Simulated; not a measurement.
Step by step: formation energy of LiBeBNOF (P3m1) from the elements

Subject: the formation energy of LiBeBNOF (P3m1) from the elements. Reaction: B (R-3m) + Be (hcp) + Li (bcc) + 1/2 F2 (gas) + 1/2 O2 (gas) + 1/2 N2 (gas) → LiBeBNOF (P3m1). Negative: the products are lower in energy. The value is per atom of the solid.

LiBeBNOF (P3m1), 6 atoms in the cell; this is a structure built by hand that this text hasn't matched to a measured one. Conventional cell: a = 2.651 Å, b = 2.651 Å, c = 7.284 Å, α = 90.00°, β = 90.00°, γ = 120.00°.

Setting: static, neutral cells (PAW) whose structures rest at the PBE level. The program runs with its default PAW set. Other levels take these structures. The lattices are those relaxed with PBE, so at other levels the solids can be strained, which adds to the spread. A dispersion term (D3(BJ), or D4 for r2SCAN) was computed beside these levels and is taken off wherever the name lacks it.

Total energies of the cells in eV, at zero smearing width. They compare only within one column; the weights balance every element.

```csv
cell,atoms,weight,r2SCAN,PBE+D3(BJ)
LiBeBNOF (P3m1),6,+12,-2226.28018,-2221.47505
B (R-3m),12,−1,-1878.64446,-1873.43449
Be (hcp),2,−6,-186.67522,-186.23900
Li (bcc),1,−12,-205.13307,-204.85535
F2 (gas),2,−6,-1613.70518,-1611.19155
O2 (gas),2,−6,-1131.96020,-1129.94420
N2 (gas),2,−6,-769.61785,-768.03814
```

r2SCAN: 12 × (-2226.28018) − (-1878.64446) − 6 × (-186.67522) − 12 × (-205.13307) − 6 × (-1613.70518) − 6 × (-1131.96020) − 6 × (-769.61785) = -163.370 eV; dividing by 72 atoms gives -2.27 eV/atom.

PBE+D3(BJ): 12 × (-2221.47505) − (-1873.43449) − 6 × (-186.23900) − 12 × (-204.85535) − 6 × (-1611.19155) − 6 × (-1129.94420) − 6 × (-768.03814) = -153.525 eV; dividing by 72 atoms gives -2.13 eV/atom.

What follows from the r2SCAN value: A formula unit of LiBeBNOF has 6 atoms, so it forms with -2.2690 × 6 = -13.614 eV, or -1313.5 kJ/mol at 96.485 kJ/mol per eV.
